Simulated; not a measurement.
**What biaxial strain +0.42 %, plane normal [111], relaxed out of plane does to PbTe**

The reference is PbTe in the rock salt structure (space group Fm-3m, No. 225; a = 6.4421 Å). Axes: x, y, z lie along the cube axes.

Perturbation: tensile biaxial strain of 0.42 % in the plane normal to [111], as in epitaxy on a mismatched substrate; the out-of-plane cell vector and the atoms relax.

Method: PBEsol, without spin-orbit coupling. Settings: 9×9×9 k-points, 0.05 eV Fermi–Dirac smearing.

- Volume per atom: 33.55 Å³ (base 33.42 Å³)
- Space group: R-3m (No. 166) (base Fm-3m (No. 225))
- Shortest interatomic distance: 3.225 Å (base 3.221 Å)
- Energy relative to the base (free energy F): +0.2 meV/atom
- Pressure (mean of the normal stresses, compression positive): -0.17 GPa (base 0.01 GPa)
- Band gap: 0.60 eV (base 0.65 eV)
- Gap character: indirect, L → T
- Smallest direct gap: 0.65 eV (base 0.65 eV)
- Electron mass: 0.27 mₑ along k, 0.097 mₑ across (at L) (base 0.26 mₑ along k, 0.098 mₑ across (at L))
- Hole mass: 0.39 mₑ along k, 0.073 mₑ across (at L) (base 0.38 mₑ along k, 0.073 mₑ across (at L))
- Valley order (the lowest conduction-band minima on the path, energy above the VBM, named in the base's zone): L along [111] 0.60 eV; L along [1-11] 0.65 eV; a point along [01-1], about 0.6 Å⁻¹ from Γ 1.26 eV; a point along [001], about 0.3 Å⁻¹ from Γ 1.70 eV (base L along ⟨111⟩ 0.65 eV; a point along ⟨110⟩, about 0.6 Å⁻¹ from Γ 1.25 eV; a point along ⟨100⟩, about 0.3 Å⁻¹ from Γ 1.70 eV)
- Out-of-plane strain: -0.44 %
- Mean in-plane stress (compression positive): -0.3 GPa

Final structure (turned so that z lies along the plane normal):

```
CELL_PARAMETERS angstrom
      4.57438     0.00000     0.00000
      2.28719     3.96153     0.00000
      2.28719    -1.32051     3.70291
ATOMIC_POSITIONS crystal
  Te 0.00000 0.50000 0.50000
  Pb 0.00000 0.00000 0.00000
```

With Pb and Te present, leaving out spin-orbit coupling can change the band edges. Masses are band curvatures over ±0.01 Å⁻¹ around the edge. Along k means along the line from Γ to the band edge. No phonon test of stability was made. k-point labels follow each cell's own Brillouin zone.
